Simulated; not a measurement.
Worked example: self-consistent single point of a (001) slab of La (cut from a parent of space group no. 194; 4 atoms in the cell) in the unnamed code

Method of the run: PBE, PAW files (plane waves; the unnamed code).

This input was run:

Unnamed-code input:
```yaml
# La
crystal:
  lattice:
    - [3.787958, 0.000000, 0.000000]
    - [-1.893979, 3.280468, 0.000000]
    - [0.000000, 0.000000, 25.031000]
  atoms:
    - { symbol: La, position: [0.000000, 0.000000, 0.680396] }
    - { symbol: La, position: [0.000000, 0.000000, 0.439867] }
    - { symbol: La, position: [0.333333, 0.666667, 0.319604] }
    - { symbol: La, position: [0.666667, 0.333333, 0.560129] }
basis:
  ecutwfc: 420.0 eV
kpoints:
  mp_grid: { grid: [13, 13, 1] }
hamiltonian:
  xc: pbe
  pseudopotentials: { paw: { folder: ./paw }, kind: paw }
scf:
  occupations: { method: gaussian, width: 0.05 eV }
output:
  forces: true
  eigenvalues: true
  stress: true
```

Log, with long lists cut:

```
WARN the atoms were moved onto the symmetric positions of the space group found under crystal.symmetry.tolerance 1.0e-5 (fractional …
Pseudopotentials: kind: paw
Pseudopotential: La, paw, valence charge 11
Crystal: 4 atoms, lattice volume = 311.042 Å³
Basis set: ecut = 420 eV, 6083 PW (Γ), exchange–correlation on 54×54×360 points (8 copies of the dense FFT grid, shifted against one another)
Bands: 27, of which v1, the nominal top of the filled ones, is band 22 counted from 1 (21 counted from 0)
Symmetry: 6 space group operations
Space group: P3m1 (ITA 156), of the structure as read, at distance tolerance 6.8e-5 Å
k-points: 21 of 169 (time reversal used)
Initial density: superposition of atomic densities (neutral atoms: chi_scale 0, normalization atom)
Initial wavefunctions: pseudopotential atomic-orbital guess
Eigensolver: davidson
Functional: x = pbe(κ = 0.804, μ = 0.2195149727645171), c = pbe(β = 0.06672455060314922)
SCF iter   1: F=—  HF=-25002.755490 eV  |F-HF|=—  |Δ(HF+E_count)|=         —  Δρ=2.07e-2  dr2=3.09e1  ethr=3.10e-3  ⟨swp⟩=9.8  Hψ=3739  notcnv=0
all-band conjugate gradients solve this SCF's bands
preconditioner: auto → LDOS
SCF iter   2: F=—  HF=-25002.810383 eV  |F-HF|=—  |Δ(HF+E_count)|=   5.49e-2  Δρ=2.73e-2  dr2=8.05e1  ethr=3.10e-3  ⟨swp⟩=12.4  Hψ=3758  notcnv=0  defer=29  recentre
SCF iter   3: F=—  HF=-25000.856151 eV  |F-HF|=—  |Δ(HF+E_count)|=    1.95e0  Δρ=1.05e-2  dr2=1.16e1  ethr=3.10e-3  ⟨swp⟩=9.5  Hψ=2972  notcnv=0  defer=15
SCF iter   4: F=—  HF=-25000.083371 eV  |F-HF|=—  |Δ(HF+E_count)|=   7.73e-1  Δρ=2.33e-3  dr2=9.21e-2  ethr=3.10e-3  ⟨swp⟩=7.5  Hψ=1385  notcnv=0  defer=16
SCF iter   5: F=—  HF=-25000.087418 eV  |F-HF|=—  |Δ(HF+E_count)|=   4.05e-3  Δρ=1.19e-3  dr2=4.22e-2  ethr=2.09e-4  ⟨swp⟩=6.6  Hψ=1357  notcnv=0  defer=15
SCF iter   6: F=—  HF=-25000.087226 eV  |F-HF|=—  |Δ(HF+E_count)|=   1.91e-4  Δρ=5.95e-4  dr2=5.80e-3  ethr=9.58e-5  ⟨swp⟩=3.5  Hψ=926  notcnv=0  defer=9
SCF iter   7: F=—  HF=-25000.087289 eV  |F-HF|=—  |Δ(HF+E_count)|=   6.31e-5  Δρ=2.08e-4  dr2=4.60e-3  ethr=1.32e-5  ⟨swp⟩=2.9  Hψ=952  notcnv=0  defer=8
SCF iter   8: F=—  HF=-25000.087200 eV  |F-HF|=—  |Δ(HF+E_count)|=   8.95e-5  Δρ=1.29e-4  dr2=1.32e-3  ethr=1.05e-5  ⟨swp⟩=1.3  Hψ=568  notcnv=0  defer=6
SCF iter   9: F=—  HF=-25000.087132 eV  |F-HF|=—  |Δ(HF+E_count)|=   6.78e-5  Δρ=4.01e-5  dr2=3.58e-5  ethr=3.00e-6  ⟨swp⟩=1.7  Hψ=669  notcnv=0  defer=6
SCF iter  10: F=—  HF=-25000.087171 eV  |F-HF|=—  |Δ(HF+E_count)|=   3.94e-5  Δρ=2.10e-5  dr2=8.07e-6  ethr=8.13e-8  ⟨swp⟩=3.1  Hψ=1008  notcnv=0  defer=6
SCF iter  11: F=—  HF=-25000.087172 eV  |F-HF|=—  |Δ(HF+E_count)|=   2.38e-7  Δρ=9.00e-6  dr2=5.61e-6  ethr=1.83e-8  ⟨swp⟩=2.7  Hψ=875  notcnv=0  defer=6
SCF iter  12: F=-25000.087172 eV  HF=-25000.087172 eV  |F-HF|=1.67e-10  |Δ(HF+E_count)|=   2.07e-7  Δρ=3.27e-6  dr2=6.14e-8  ethr=2.27e-10  ⟨swp⟩=21.0  Hψ=5359  notcnv=0
SCF 1 converged in 12 iterations: F = -25000.087172 eV  dr2 = 6.14e-8
SCF converged after 12 iterations
Free energy (F): -25000.087172 eV
Harris-Foulkes:  -25000.087172 eV  (|F-HF|=1.67e-10)
Internal energy: -25000.077098 eV  (E = F + TS)
E sigma→0 (E₀):  -25000.082135 eV
Entropy (-TS):   -0.010073 eV (-2.518 meV/atom)
Fermi energy:    3.772593 eV
--- Per-component energies (eV) ---
  E_band       = -505.823631
  E_kinetic    = 741.150193
  E_local      = -17728.714290  (includes V_loc(G=0)·N_el)
  E_nonlocal   = 348.258958
  E_hartree    = 8499.508236
  E_xc         = -568.101289
  E_vxc        = -575.688640  (∫ρ·V_xc dr)
  E_paw        = -21664.460920  (= ΣΔE_a)
  E_vpaw       = -289.838682  (= ΣTr[D̂ρ^β])
  E_aug_tail   = -0.000002  (compensation charges beyond the density's cutoff)
  E_ewald      = 5372.282017
  E_smearing   = -0.010073  (= −TS)
  E_closure    = 0.000000  (closes the sum)
  Σ components = -25000.087172   (vs F -25000.087172, Δ=0.00e0)
--- Forces (eV/Å), atoms counted from 1 ---
  atom   1  La    -0.00000000    -0.00000000    -0.22766073
  atom   2  La    -0.00000000    -0.00000000    -0.38062809
  atom   3  La     0.00000000    -0.00000000     0.32371702
  atom   4  La     0.00000000     0.00000000     0.28452652
  max |Σ_I F_I| component: 4.53e-5 eV/Å
--- Stress (GPa, compression-positive) ---
       -0.667708       0.000000      -0.000000
        0.000000      -0.667708      -0.000000
       -0.000000       0.000000      -0.767097
  P = ⅓ Tr σ = -0.7008 GPa (-7.008 kbar)
  The stress holds the Pulay correction. Without it, at fixed plane waves, as pw.x and ABINIT print it: P = -0.7032 GPa
--- Band table (eV; the first three rows and the last of 21) ---
  k-point 0: bands = ["-29.4007", "-29.3893", "-29.0261", "-28.9090", "-13.4674", "-13.2938", "-12.7945", "-12.5539", "-12.5539", "-12.5380", "-12.5380", "-12.2433", "-12.2166", "-12.2166", "-12.1074", "-12.1074", "0.7905", "1.3570", "1.8739", [...]
  k-point 1: bands = ["-29.3941", "-29.3827", "-29.0188", "-28.9040", "-13.4486", "-13.2850", "-12.8068", "-12.6147", "-12.5902", "-12.5677", "-12.5519", "-12.2986", "-12.2319", "-12.2172", "-12.1601", "-12.1171", "0.9420", "1.5033", "2.0224", [...]
  k-point 2: bands = ["-29.3758", "-29.3643", "-28.9984", "-28.8903", "-13.3960", "-13.2629", "-12.8728", "-12.7810", "-12.6999", "-12.6058", "-12.5902", "-12.4450", "-12.2958", "-12.2733", "-12.2234", "-12.1449", "1.3525", "1.8869", "2.3981", [...]
  k-point 20: bands = ["-29.2703", "-29.2582", "-28.8721", "-28.8195", "-13.3353", "-13.3165", "-13.2224", "-13.1753", "-13.1650", "-13.1352", "-12.8960", "-12.8694", "-12.7818", "-12.6238", "-12.4308", "-12.3748", "2.8000", "3.0098", "3.3038", [...]
```

The run converged in 12 iterations.

The starting cell comes from a database of computed structures (which also holds hypothetical and non-ambient phases and stackings), without a prior relaxation at this level. The slab is cut from that crystal, and its faces are unrelaxed. Its lattice was rescaled in the plane by a random factor within 2.5 % of one. The two faces of this cut differ, and no dipole correction was used.

Cost on one core of a shared machine: roughly 40 s.
